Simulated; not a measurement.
This input is the reference run, PbTiO₃ in the cubic perovskite structure (space group Pm-3m, No. 221), computed with PBEsol, without spin-orbit coupling, earlier PAW set:

Input:
```yaml
crystal:
  lattice:
    - [3.9195126015, 0, 0]
    - [0, 3.9195126015, 0]
    - [0, 0, 3.9195126015]
  atoms:
    - { symbol: Pb, position: [0, 0, 0] }
    - { symbol: Ti, position: [0.5, 0.5, 0.5] }
    - { symbol: O, position: [0, 0.5, 0.5] }
    - { symbol: O, position: [0.5, 0.5, 0] }
    - { symbol: O, position: [0.5, 0, 0.5] }
basis: { ecutwfc: 420, ecutrho_ratio: 4, xc_grid: 2, fft_grid_basis: typed }
kpoints: { mp_grid: { grid: [9, 9, 9] } }
hamiltonian:
  xc: pbesol
  dispersion: none
  pseudopotentials: { paw: { folder: ./paw }, kind: paw }
scf: { occupations: { method: fermi_dirac, width: 0.05 }, convergence: { dr2_threshold: 0.0000000005 } }
output: { forces: true, stress: true }
```

Task: Write the input for this change: tensor shear ε_yz = +0.60 % (engineering shear γ = 0.0120), atoms relaxed at fixed cell.

Result: 
Input:
```yaml
crystal:
  lattice:
    - [3.9195126015, 0, 0]
    - [0, 3.9195126015, 0.0235170756]
    - [0, 0.0235170756, 3.9195126015]
  atoms:
    - { symbol: Pb, position: [0, 0, 0] }
    - { symbol: Ti, position: [0.5, 0.5, 0.5] }
    - { symbol: O, position: [0, 0.5, 0.5] }
    - { symbol: O, position: [0.5, 0.5, 0] }
    - { symbol: O, position: [0.5, 0, 0.5] }
basis: { ecutwfc: 420, ecutrho_ratio: 4, xc_grid: 2, fft_grid_basis: typed }
kpoints: { mp_grid: { grid: [9, 9, 9] } }
hamiltonian:
  xc: pbesol
  dispersion: none
  pseudopotentials: { paw: { folder: ./paw }, kind: paw }
scf: { occupations: { method: fermi_dirac, width: 0.05 }, convergence: { dr2_threshold: 0.0000000005 } }
relax: { f_tol: 0.005, max_steps: 50 }
output: { forces: true, stress: true }
checkpoint: { write: state.ck, write_every: 1000 }
```
This is the input that was run.

The cells carry an imposed strain or load. Whether these cells are dynamically stable was not tested. The final runs are not spin-polarised. Many cubic perovskites are stable only at high temperature; tilts and polar distortions were not tested. This is not the structure that PbTiO3 has at room temperature and ambient pressure.
